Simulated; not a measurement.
Terminations of the (110) surface of bcc Nb, measured from the surface 'clean 1x1'. Atoms come from or go to: C: graphite, Co: hcp Co, ferromagnetic, Cr: bcc Cr, antiferromagnetic, Cu: fcc Cu, In: tetragonal indium, Mn: fcc-type Mn, layered antiferromagnet, Nb: bcc Nb, Os: hcp Os, Se: trigonal Se, Ti: hcp Ti, V: bcc V, Zn: hcp Zn. ΔE is the energy of forming the row's surface from that one (negative: more stable at these reservoirs); the vacuum level's shift is aligned on the shared bottom. No zero-point or thermal terms. These are constructed structures in small cells; real faces may alloy, dewet or reconstruct in larger ones, and not all known structures of the face are among them. Slabs of about 12 Å with all that they carry, Fermi-Dirac smearing of 0.1 eV. Bottom of the slabs: a bare face, its two planes held. Relaxed from the named starts with such symmetry as they have, on meshes of like density; energies extrapolated to zero smearing; no spin-orbit coupling, no U. Spin-polarised runs, if any, are marked in brackets, and their order is one that fits the cell; the others ran without spin. A dash marks a value that is undefined for that row (no clear gap, or no work function of a gapped slab) or was not read reliably on its mesh.

Level of theory: PBE (plane waves to 420 eV, PAW).

| surface | atoms added per 1x1 | ΔE per 1x1 (eV) | shift of the vacuum level (eV) | work function (eV) |
|---|---|---|---|---|
| a layer of Ti in place of the second plane | -1 Nb, +1 Ti | 0.06 | 0.18 | 4.67 |
| p(2x2) layer of Se, one a cell, on the site that continues the host's stacking | +0.25 Se | ___ | 0.33 | 4.82 |
| a pseudomorphic layer of Os in the host's stacking | +1 Os | ___ | 0.10 | 4.59 |
| a cell of two sites (a+b, b-a) layer of C, one a cell, on the site that continues the host's stacking (2 C–Nb bonds formed) | +0.5 C | 0.21 | 0.50 | 4.98 |
| one row in 3 of the top plane missing | -0.333 Nb | 0.30 | -0.74 | 3.76 |
| a layer of Mn in place of the third plane [spin, 0.5 μB a cell] | +1 Mn, -1 Nb | 0.17 | 0.08 | 4.54 |
| a layer of V in place of the second plane [spin start, no net moment] | -1 Nb, +1 V | ___ | 0.00 | 4.49 |
| a pseudomorphic layer of Zn in the host's stacking | +1 Zn | -0.51 | -0.14 | 4.35 |
| a layer of Cu in place of the second plane | +1 Cu, -1 Nb | 0.68 | 0.37 | 4.86 |
| a pseudomorphic layer of Cr in the host's stacking [spin, 2.8 μB a cell] | +1 Cr | ___ | -0.91 | 3.59 |
| a layer of In in place of the second plane | +1 In, -1 Nb | 0.64 | 0.52 | 5.00 |
| a layer of Co in place of the third plane [spin, 0.7 μB a cell] | +1 Co, -1 Nb | ___ | 0.11 | 4.57 |

Q: Fill in the missing entries.

A: 
- p(2x2) layer of Se, one a cell, on the site that continues the host's stacking, ΔE per 1x1 (eV): -0.79
- a pseudomorphic layer of Os in the host's stacking, ΔE per 1x1 (eV): 0.37
- a layer of V in place of the second plane [spin start, no net moment], ΔE per 1x1 (eV): 0.10
- a pseudomorphic layer of Cr in the host's stacking [spin, 2.8 μB a cell], ΔE per 1x1 (eV): 0.78
- a layer of Co in place of the third plane [spin, 0.7 μB a cell], ΔE per 1x1 (eV): 0.12
